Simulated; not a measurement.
# Effective masses and thermopower of C (I4_1/amd)

Here is the system:

```xyz
2
Lattice="0.0000 1.7315 1.7890 1.7315 0.0000 1.7890 1.7315 1.7315 0.0000" Properties=species:S:1:pos:R:3 pbc="T T T"
C      0.0000     0.0000     0.0000
C      0.8657     0.8657     0.8945
```

Level of theory: PBE, rigid bands (plane waves, PAW, scalar-relativistic). Condition of this run: biaxial stress in (001) of 33 GPa (compression positive) (the target of the relaxation). How the cell was made: cell and atoms relaxed with PBEsol, then loaded as said.

- band gap = 3.83 eV
- electron conductivity mass (300 K, dilute) = 0.49 (x), 0.49 (y), 0.30 (z) mₑ
- hole conductivity mass (300 K, dilute) = 0.50 (x), 0.50 (y), 0.30 (z) mₑ
- effective density of states N_c (300 K) = 3.7e19 cm⁻³
- effective density of states N_v (300 K) = 2.0e19 cm⁻³
- density-of-states mass, electrons = 1.30 mₑ
- density-of-states mass, holes = 0.87 mₑ
- Seebeck coefficient, n-type 1e19 cm⁻³, 300 K = -330 μV/K
- best n-type power factor at 300 K for τ = 10 fs (best axis; densities from 1e16 to 1e21 cm⁻³ tried, whether or not they can be reached) = 21 μW/(cm·K²) at 1e20 cm⁻³
- Seebeck coefficient, p-type 1e19 cm⁻³, 300 K = 276 μV/K
- best p-type power factor at 300 K for τ = 10 fs (best axis; densities from 1e16 to 1e21 cm⁻³ tried, whether or not they can be reached) = 9.9 μW/(cm·K²) at 1e20 cm⁻³

Rigid bands; masses and Seebeck coefficients take one relaxation time τ for all states and one kind of carrier; polarons and phonon drag are left out. Spin-orbit coupling is left out. Geometry: cell and atoms relaxed with PBEsol.
